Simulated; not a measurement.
# Response to strain in WSe2

Base system: WSe₂ (space group P6_3/mmc, No. 194; a = 3.279 Å, c = 12.786 Å; layered, stacked along the Cartesian z axis). Axes: x lies along a and z along c of the hexagonal cell.

Strains are applied to the cell and any free atomic positions relax.

Level of theory: PBE-D3(BJ) (plane waves to 420 eV, PAW, no spin-orbit coupling).

Notes on the quantities. energy relative to the base: free energy F; pressure: mean of the normal stresses, compression positive.

| case | shortest interatomic distance | energy relative to the base | gap character | largest internal atomic displacement | pressure |
|---|---|---|---|---|---|
| base | 2.534 Å | 0 meV/atom | – | – | 0.00 GPa |
| tensor shear ε_xz = +1.00 % | 2.532 Å | +0.6 meV/atom | indirect, Γ → k = (1/3, -0.167, 0) in the run's primitive reciprocal basis | 0.032 Å | 0.04 GPa |
| tensor shear ε_xz = +0.33 % | 2.533 Å | +0.1 meV/atom | indirect, Γ → k = (1/3, -0.167, 0) in the run's primitive reciprocal basis | ? | 0.00 GPa |
| tensor shear ε_xz = +2.00 % | 2.531 Å | +2.2 meV/atom | indirect, Γ → k = (0.167, 0.167, 0) in the run's primitive reciprocal basis | 0.067 Å | ? |
| tensor shear ε_xz = +1.67 % | 2.531 Å | +1.6 meV/atom | indirect, Γ → k = (0.167, 0.167, 0) in the run's primitive reciprocal basis | 0.055 Å | 0.10 GPa |
| tensor shear ε_xz = +1.33 % | 2.532 Å | +1.0 meV/atom | indirect, Γ → k = (1/3, -0.167, 0) in the run's primitive reciprocal basis | 0.043 Å | 0.06 GPa |
| tensor shear ε_xz = +0.67 % | 2.533 Å | +0.3 meV/atom | indirect, Γ → k = (0.167, 0.167, 0) in the run's primitive reciprocal basis | 0.021 Å | 0.01 GPa |

Q: Complete the table.

A: 
- tensor shear ε_xz = +0.33 %, largest internal atomic displacement: 0.010 Å
- tensor shear ε_xz = +2.00 %, pressure: 0.14 GPa

Spin-orbit coupling, missing from the scalar runs, can matter with W. Stability against distortions was not tested. Labels are those of the standard path for the cell's own space group.

The program is an electronic-structure code.
